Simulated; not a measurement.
The parent structure is MgTe in the wurtzite structure (space group P6_3mc, No. 186; a = 4.561 Å, c = 7.413 Å). Axes: x lies along a and z along c of the hexagonal cell.

All numbers come from PBEsol, no spin-orbit coupling.

Before the change:

```
Quantity                                       Value
-----------------------------  ---------------------
Valence-band top at Γ          0.00, -0.02, -0.02 eV
Shortest interatomic distance                2.787 Å
Band gap                                     2.39 eV
```

Perturbation: a free-standing slab of 1 layer (4 atoms, 4 a layer) is cut normal to the y axis, with 15 Å of vacuum and the in-plane cell held at bulk.

Task: Estimate the effect on the valence-band top at Γ.

Result: The valence-band top at Γ (three highest levels, from the VBM) becomes 0.00, -0.37, -0.50 eV (base: 0.00, -0.02, -0.02 eV).

Task: What happens to the shortest interatomic distance?

Result: The shortest interatomic distance decreases by 0.067 Å (2.787 Å → 2.720 Å).

Task: Estimate the effect on the band gap.

Result: The band gap rises by 0.485 eV (2.39 eV → 2.87 eV).

Task: What happens to the gap character?

Result: The gap character amounts to direct at Γ.

Spin-orbit coupling, missing from the scalar runs, can matter with Te. No phonon test of stability was made. k-point labels follow each cell's own Brillouin zone.
